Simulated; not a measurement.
Smallest direct gap on the k points sampled of AlN (rocksalt structure, Fm-3m, No. 225, in a hexagonal cell of three formula units) at several levels of theory

No measured value is used here.

```csv
level (code),value (eV)
LDA,5.84
PBE,5.75
PBEsol,5.74
r²SCAN,6.56
HSE06,7.30
PBE0,[?]
r²SCAN0,[?]
```

Task: Fill in the missing entries.

Result: 
- PBE0, value (eV): 8.03
- r²SCAN0, value (eV): 8.54

Computed values are for a static lattice.  Values are at the PBE-D3(BJ) cell. Cutoffs and k meshes differ between the levels. The program's density-functional and Hartree–Fock values are scalar-relativistic unless marked +SOC, with PAW data made under PBE.

Rocksalt AlN is the high-pressure phase; the ground state is wurtzite. In a cell larger than the primitive one, bands are folded, so the smallest direct gap can join states from different k points of the primitive cell and lie below that cell's own direct gap.
